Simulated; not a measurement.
**(InP)7/(ZnSe)7 wurtzite (11-20) superlattice on ZnSe (InP and ZnSe held in this type, which need not be the stable form)**

A (11-20) superlattice of 7 layers of InP and 7 of ZnSe (both in the wurtzite type), in-plane lattice that of ZnSe; the cell holds In14P14Zn14Se14 (InP and ZnSe held in this type, which need not be the stable form). Offsets are the edge of ZnSe less that of InP.

Methods: PBE (plane waves to 420 eV, PAW); HSE06 (plane waves to 420 eV, PAW). Geometries and values that name no level are of the first. No spin–orbit coupling; PBE gaps are too small against experiment. Its k-point mesh 4×4×1, Fermi–Dirac width 0.01 eV. HSE06 ran on meshes of its own (3×3×1, 3×3×5); its edges and gaps are taken over the mesh and over extra points off it, mostly where PBE has its edges.

```
Property                                                                                          Value
----------------------------------------------------------------------  -------------------------------
period                                                                                          29.36 Å
in-plane lattice vector                                                                         7.010 Å
strain of bulk InP held on this lattice, in plane and along the normal  -3.78 and -3.69 %, then +3.19 %
PBE gap of the superlattice over the mesh and listed points off it                              0.73 eV
HSE06 gap of the superlattice over the mesh and listed points off it                            1.57 eV
valence offset, ZnSe less InP (PBE)                                                            -0.58 eV
valence offset, ZnSe less InP (HSE06 edges on the PBE line-up)                                 -0.81 eV
```

```yaml
crystal:
  lattice:
    - [7.01030, 0.00000, 0.00000]
    - [0.00000, 6.64665, 0.00000]
    - [0.00000, 0.00000, 29.35989]
  atoms:
    - { symbol: In, position: [0.99086, 0.00486, 0.00144] }
    - { symbol: P, position: [0.01695, 0.38368, 0.99725] }
    - { symbol: In, position: [0.67581, 0.50486, 0.00144] }
    - { symbol: P, position: [0.64972, 0.88368, 0.99725] }
    - { symbol: In, position: [0.49935, 0.99678, 0.07234] }
    - { symbol: P, position: [0.51115, 0.37844, 0.07346] }
    - { symbol: In, position: [0.16731, 0.49678, 0.07234] }
    - { symbol: P, position: [0.15552, 0.87844, 0.07346] }
    - { symbol: In, position: [0.99678, 0.99830, 0.14714] }
    - { symbol: P, position: [0.01279, 0.37912, 0.14683] }
    - { symbol: In, position: [0.66988, 0.49830, 0.14714] }
    - { symbol: P, position: [0.65387, 0.87912, 0.14683] }
    - { symbol: In, position: [0.49702, 0.99798, 0.22090] }
    - { symbol: P, position: [0.51250, 0.37878, 0.22090] }
    - { symbol: In, position: [0.16965, 0.49798, 0.22090] }
    - { symbol: P, position: [0.15417, 0.87878, 0.22090] }
    - { symbol: In, position: [0.99678, 0.99830, 0.29465] }
    - { symbol: P, position: [0.01279, 0.37912, 0.29496] }
    - { symbol: In, position: [0.66988, 0.49830, 0.29465] }
    - { symbol: P, position: [0.65387, 0.87912, 0.29496] }
    - { symbol: In, position: [0.49935, 0.99678, 0.36946] }
    - { symbol: P, position: [0.51115, 0.37844, 0.36834] }
    - { symbol: In, position: [0.16731, 0.49678, 0.36946] }
    - { symbol: P, position: [0.15552, 0.87844, 0.36834] }
    - { symbol: In, position: [0.99086, 0.00486, 0.44036] }
    - { symbol: P, position: [0.01695, 0.38368, 0.44455] }
    - { symbol: In, position: [0.67581, 0.50486, 0.44036] }
    - { symbol: P, position: [0.64972, 0.88368, 0.44455] }
    - { symbol: Zn, position: [0.50422, 0.99512, 0.51186] }
    - { symbol: Se, position: [0.49764, 0.37053, 0.51567] }
    - { symbol: Zn, position: [0.16245, 0.49512, 0.51186] }
    - { symbol: Se, position: [0.16902, 0.87053, 0.51567] }
    - { symbol: Zn, position: [0.99693, 0.00130, 0.58368] }
    - { symbol: Se, position: [0.00150, 0.37458, 0.58269] }
    - { symbol: Zn, position: [0.66974, 0.50130, 0.58368] }
    - { symbol: Se, position: [0.66517, 0.87458, 0.58269] }
    - { symbol: Zn, position: [0.49979, 0.99977, 0.65185] }
    - { symbol: Se, position: [0.50030, 0.37410, 0.65202] }
    - { symbol: Zn, position: [0.16687, 0.49977, 0.65185] }
    - { symbol: Se, position: [0.16636, 0.87410, 0.65202] }
    - { symbol: Zn, position: [0.99958, 0.99990, 0.72090] }
    - { symbol: Se, position: [0.00036, 0.37417, 0.72090] }
    - { symbol: Zn, position: [0.66708, 0.49990, 0.72090] }
    - { symbol: Se, position: [0.66630, 0.87417, 0.72090] }
    - { symbol: Zn, position: [0.49979, 0.99977, 0.78995] }
    - { symbol: Se, position: [0.50030, 0.37410, 0.78977] }
    - { symbol: Zn, position: [0.16687, 0.49977, 0.78995] }
    - { symbol: Se, position: [0.16636, 0.87410, 0.78977] }
    - { symbol: Zn, position: [0.99693, 0.00130, 0.85812] }
    - { symbol: Se, position: [0.00150, 0.37458, 0.85911] }
    - { symbol: Zn, position: [0.66974, 0.50130, 0.85812] }
    - { symbol: Se, position: [0.66517, 0.87458, 0.85911] }
    - { symbol: Zn, position: [0.50422, 0.99512, 0.92994] }
    - { symbol: Se, position: [0.49764, 0.37053, 0.92613] }
    - { symbol: Zn, position: [0.16245, 0.49512, 0.92994] }
    - { symbol: Se, position: [0.16902, 0.87053, 0.92613] }
```
